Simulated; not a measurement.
Base system: SrCrO$_{3}$ in the cubic perovskite structure (space group Pm-3m, No. 221; a = 3.789 Å; ferromagnetic; a cell from a computed database, its experimental status unchecked).

All numbers come from PBEsol/PAW, no spin-orbit coupling.

Before the change:

```
Property                               Value
-----------------------------  -------------
Largest site moment                  1.43 μB
Shortest interatomic distance        1.894 Å
Magnetic state                 ferromagnetic
```

Now apply this change: the two Cr moments start antiparallel in a 10-atom cell (cell doubled with q = (1/2, 1/2, 1/2) in the reciprocal basis of the base), and the cell is relaxed again.

Starting cell:

```
CELL_PARAMETERS angstrom
     -3.78867    -3.78867     0.00000
     -3.78867     0.00000    -3.78867
      0.00000    -3.78867    -3.78867
ATOMIC_POSITIONS crystal
  Sr 0.75000 0.75000 0.75000
  Sr 0.25000 0.25000 0.25000
  Cr 0.00000 0.00000 0.00000
  Cr 0.50000 0.50000 0.50000
  O  0.75000 0.75000 0.25000
  O  0.25000 0.25000 0.75000
  O  0.75000 0.25000 0.75000
  O  0.25000 0.75000 0.25000
  O  0.25000 0.75000 0.75000
  O  0.75000 0.25000 0.25000
```

The run started spin-polarised.

Task: What does the calculation give for the largest site moment after the change?

Result: The largest site moment shrinks by 0.121 μB to 1.30 μB.

Task: How does this affect the energy relative to the base?

Result: The energy drops by 0.03 eV/atom (to 0.01 eV only: unlike meshes or grids).

Task: How does this affect the shortest interatomic distance?

Result: The shortest interatomic distance drops by 0.004 Å to 1.890 Å.

Task: How does this affect the magnetic state?

Result: The magnetic state changes from ferromagnetic to antiferromagnetic (moments cancel).

Other magnetic orders, which the real material may have, were not ruled out. Whether these cells are dynamically stable was not tested. No Hubbard U is applied, and correlation can decide whether such a compound is a metal. Many cubic perovskites are stable only at high temperature; tilts and polar distortions were not tested.
